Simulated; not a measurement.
## Band edges of wurtzite CdS (P6_3mc) under uniaxial stress along c

Cell and atoms are relaxed with PBEsol to each stress (compression positive); bands and masses by PBE with spin-orbit coupling, rigid bands (plane waves, PAW). Strains are changes of length against the unloaded cell.

CdS is modelled in the hexagonal space group P6₃mc (No. 186), the wurtzite structure, Pearson symbol hP4. Lattice parameters: a = 4.1238 Å, b = 4.1238 Å, c = 6.7100 Å, α = 90.00°, β = 90.00°, γ = 120.00°. Cd on 2b is coordinated by 4 S at 2.521–2.526 Å (tetrahedral). S on 2b sees 4 Cd at 2.521–2.526 Å (tetrahedral). (Neighbours: up to the widest gap in distance over summed covalent radii, below 1.35, at either atom; cation-cation and far metal-metal contacts left out.)

```csv
stress (GPa),strain c (%),strain basal x (%),gap (eV),mₑ* c,mₑ* basal x,mₕ* c,mₕ* basal x
-3.20,4.53,-1.41,1.033,0.124,0.149,1.78,1.07
-1.60,2.34,-0.75,1.133,0.131,0.150,1.71,1.07
-0.80,1.19,-0.38,1.180,0.135,0.150,1.65,1.10
0,0,0,1.222,0.139,0.150,1.53,1.19
0.80,-1.26,0.41,1.255,0.142,0.149,1.23,1.34
1.60,-2.61,0.87,1.255,0.146,0.149,0.73,1.49
3.20,-5.83,1.98,1.258,0.152,0.147,0.51,1.56
```

c is the direction of the load; basal y strains as basal x. Masses are conductivity masses at 300 K in electron masses.

From the two loads next to zero, find the Young modulus and the ratio of transverse to axial strain.

Between -0.80 and 0.80 GPa the strain along c changes by -2.45 % and that along basal x by 0.79 %. The modulus is 1.60/0.0245 = 65 GPa and the ratio of the strains 0.32 (PBEsol, atoms relaxed).

How fast does the gap move on either side of zero load?

Under tension, (1.180 − 1.222) eV over -0.80 GPa = 53 meV/GPa, or about -3.5 eV per unit strain; under compression, (1.258 − 1.222) eV over 3.20 GPa = 11 meV/GPa, or about -0.6 eV per unit strain. The latter is a mean over the whole range, not the slope at zero load: nearly all of the rise comes in the first 0.80 GPa (1.222 to 1.255 eV), and the gap is then flat within the 0.01 eV to which gaps are resolved. Next to zero load, the slopes under tension and compression can't be told apart at that resolution.

Take the carrier density and the relaxation time as fixed, so that ρ ∝ m*. What gauge factor (Δρ/ρ)/ε follows for current along c at the loads next to zero?

holes at 0.80 GPa: (1.23/1.53 − 1)/-0.0126 ≈ 16. These are means over a finite load; the small-strain gauge factor differs, most where the load has already emptied the upper valleys or bands. Carriers and loads whose mass moves by under 12 % aren't resolved and aren't listed. The change of shape, which adds a term of order 1 to 2, and that of the scattering between valleys or bands are left out.

Masses are those of dilute carriers in rigid bands with one relaxation time, without polarons. Third decimals of gaps are kept for the arithmetic. Every relaxation keeps the wurtzite phase (space group P6_3mc under this load), so a transition, a distortion that breaks the symmetry or fracture can't show.
